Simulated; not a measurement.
**A computed series for PbSe: point defects**

The reference is an 8-atom supercell of PbSe in the rock salt structure (space group Fm-3m, No. 225) at its relaxed geometry.

```
CELL_PARAMETERS angstrom
     -6.17770     0.00000     0.00000
      0.00000     0.00000     6.17770
      0.00000     6.17770     0.00000
ATOMIC_POSITIONS crystal
  Se 0.00000 0.00000 0.00000
  Se 0.50000 0.00000 0.50000
  Se 0.50000 0.50000 0.00000
  Se 0.00000 0.50000 0.50000
  Pb 0.50000 0.50000 0.50000
  Pb 0.00000 0.50000 0.00000
  Pb 0.00000 0.00000 0.50000
  Pb 0.50000 0.00000 0.00000
```

One neutral defect a cell, atoms relaxed at fixed cell.

The values are results of DFT with r2SCAN, PAW potentials and a 500 eV plane-wave cutoff, without spin-orbit coupling, earlier PAW set, not measurements.

```tsv
case	pressure	largest displacement of a host atom from its site in the perfect cell
perfect supercell	0.1 GPa	–
Pt on a Pb site	0.2 GPa	0.58 Å
Sn on a Pb site	?	?
H interstitial (started 2.68 Å from the nearest host atom)	0.5 GPa	0.12 Å
Se interstitial (started 2.68 Å from the nearest host atom), symmetric start	9.0 GPa	0.24 Å
Se vacancy, symmetric start	-1.6 GPa	0.00 Å
```

**Question.** Complete the table.

**Answer.** 
- Sn on a Pb site, pressure: -0.1 GPa
- Sn on a Pb site, largest displacement of a host atom from its site in the perfect cell: 0.17 Å

The magnetic state is the one reached from the starting moments; the real material's order can differ, and small cells can't hold many antiferromagnetic ones. In so small a cell the defect repeats every few ångströms: this is an ordered compound, not a dilute defect. A case with no gap was solved on a k-mesh chosen for an insulator, which is coarse for it. Defects with a symmetric start kept the site's symmetry and may sit on a saddle; the others started slightly shaken. For the Se vacancy, symmetry in this small cell pins every remaining atom to its site, so the 0.00 Å is forced and doesn't show that the neighbours of an isolated vacancy stay put. Seeded moments were not kept for Pt on a Pb site, Sn on a Pb site and Se interstitial (started 2.68 Å from the nearest host atom).
